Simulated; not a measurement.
**BeSe: biaxial strain +1.00 %, plane normal [001], relaxed out of plane**

Base system: BeSe in the zinc blende structure (space group F-43m, No. 216; a = 5.082 Å). Axes: x, y, z lie along the cube axes.

Modification: biaxial strain +1.00 %, plane normal [001], relaxed out of plane (Cartesian); in-plane vectors clamped, the third vector and the atoms free.

Computed with LDA/PAW, scalar-relativistic without spin-orbit coupling. Settings: 11×11×11 k-points, 0.05 eV Fermi–Dirac smearing.

```tsv
quantity	base	changed	shift
volume per atom	16.40 Å³	16.59 Å³	+0.19 Å³
shortest interatomic distance	220.0 pm	220.9 pm	+0.9 pm
energy relative to the base (free energy F)	0 meV/atom	+1.5 meV/atom	+1.5 meV/atom
pressure (mean of the normal stresses, compression positive)	-0.01 GPa	-0.96 GPa	-0.95 GPa
band gap	2.40 eV	2.28 eV	-0.12 eV
gap character	–	indirect, Γ → M	–
smallest direct gap	4.43 eV	4.28 eV	-0.15 eV
electron mass	0.83 mₑ along k, 0.26 mₑ across (at X)	0.81 mₑ along k, 0.27 mₑ across (at M)	–
hole mass	–	0.24 mₑ out of plane, 0.44 mₑ in plane (at Γ)	–
valence-band top at Γ (three highest levels, from the VBM)	0.00, 0.00, 0.00 eV	0.00, -0.10, -0.10 eV	–
out-of-plane strain	–	-0.83 %	–
ratio −ε⊥/ε∥	–	0.83	–
mean in-plane stress (compression positive)	–	-1.4 GPa	–
```

Masses are band curvatures over ±0.01 Å⁻¹ around the edge. Along k means along the line from Γ to the band edge. Stability against distortions was not tested. Labels are those of the standard path for the cell's own space group: M of the strained cell is the cubic X point along the plane normal.
